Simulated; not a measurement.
**The (111) surface of rock-salt TaN (a high-symmetry phase, unstable at 0 K and held by its symmetry) in its 1x1 cell (cut with top plane Ta, bottom plane N), outermost plane spacing 1.28 Å in the ideal cut**

The numbers are results of PBE (plane waves to 420 eV, PAW), not measurements.

Model: 10-atom slab, N5Ta5, 11.5 Å thick at the start, 14x14x1 mesh, Fermi-Dirac 0.1 eV, dipole correction, all atoms relaxed; held to the start's symmetry, so lower structures may exist; no spin, no spin-orbit, no U.

```
Quantity                                                                          Result
-----------------------------------------------------------  ---------------------------
surface energy (mean of two unlike faces)                                      1.65 J/m²
surface energy before relaxation (mean of two unlike faces)                    2.66 J/m²
work function of the top face                                                    4.93 eV
energy released by relaxation                                                    1.07 eV
cost                                                         very roughly 4 core-minutes
```
